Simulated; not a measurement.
Start from V in the bcc (W type) structure (space group Im-3m, No. 229).

```
V
1.0
   -1.47949     1.47949     1.47949
    1.47949    -1.47949     1.47949
    1.47949     1.47949    -1.47949
V
1
Direct
  0.00000   0.00000   0.00000
```

The other end (x = 1) is Sc in the bcc (W type) structure (space group Im-3m, No. 229; the high-temperature phase of Sc, which is hcp at ambient conditions): 23.87 Å³/atom, gap zero.

The values are results of plane-wave PAW DFT at the PBEsol level (unnamed code 420 eV), no SOC, earlier PAW set, not measurements.

Before the change:

```
Item                Value
---------------  --------
Volume per atom  12.95 Å³
Band gap             zero
```

One thing is altered: a fraction x = 0.25 of the V sites is given to Sc, ordered in a cell of 4 atoms (starting symmetry P4/mmm) and fully relaxed.

Starting cell:

```
ScV3
1.0
    0.00000     0.00000    -3.15363
   -3.15363    -3.15363     0.00000
   -3.15363     3.15363     0.00000
V Sc
3 1
Direct
  0.00000   0.00000   0.00000
  0.50000   0.50000   0.00000
  0.50000   0.00000   0.50000
  0.00000   0.50000   0.50000
```

Task: Predict the new mixing energy.

Result: The mixing energy amounts to +0.33 eV/atom (to 0.01 eV only: unlike meshes or grids) (against bcc V and bcc Sc, not hcp Sc).

Task: What does the calculation give for the volume per atom after the change?

Result: The volume per atom rises by 1.88 Å³ (12.95 Å³ → 14.83 Å³).

Task: What does the calculation give for the band gap after the change?

Result: The band gap stays zero.

Each cell is one ordered arrangement of few atoms, which overstates ordering effects compared with a random alloy. No phonon test of stability was made. Seeded moments were not kept for x(Sc) = 0.25, 4 atoms, P4/mmm and the base. The final runs are not spin-polarised. Sc has a high density of states at the Fermi level and may be magnetic at this level.
